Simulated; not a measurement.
**Effective masses and thermopower of GaP under load (space group Imm2)**

Data:

```
GaP
1.0
   -0.01957     2.70067     2.73572
    2.70067    -0.01957     2.73572
    2.68110     2.68110     0.00000
Ga P
1 1
Direct
  0.99896   0.99896   0.00104
  0.25104   0.25104   0.24896
```

Method: PBEsol with spin-orbit coupling, rigid bands (plane waves, PAW). Condition of this run: uniaxial stress along [110] of 2 GPa (compression positive) (the target of the relaxation). Cell: cell and atoms relaxed with PBEsol, then loaded as said.

```json
{
 "band_gap": "1.31 eV",
 "electron conductivity mass (300 K, dilute)": "0.41 (x), 0.41 (y), 0.26 (z) mₑ",
 "hole conductivity mass (300 K, dilute)": "0.29 (x), 0.29 (y), 0.46 (z) mₑ",
 "effective density of states N_c (300 K)": "2.8e19 cm⁻³",
 "effective density of states N_v (300 K)": "9.4e18 cm⁻³",
 "density_of_states_mass_electrons": "1.07 mₑ",
 "density_of_states_mass_holes": "0.52 mₑ",
 "Seebeck coefficient, n-type 1e19 cm⁻³, 300 K": "-308 μV/K",
 "Seebeck coefficient, p-type 1e19 cm⁻³, 300 K": "254 μV/K",
 "best p-type power factor at 300 K for τ = 10 fs (best axis; densities from 1e16 to 1e21 cm⁻³ tried, whether or not they can be reached)": "14.0 μW/(cm·K²) at 3e20 cm⁻³"
}
```

Rigid bands; masses and Seebeck coefficients take one relaxation time τ for all states and one kind of carrier; polarons and phonon drag are left out. The axes x, y and z are Cartesian, and the masses come from the diagonal of the conductivity tensor. Under this load x and y aren't principal axes: the holes' tensor has a large xy term, so holes are much lighter along [110] than along [1-10], which the equal x and y values don't show.
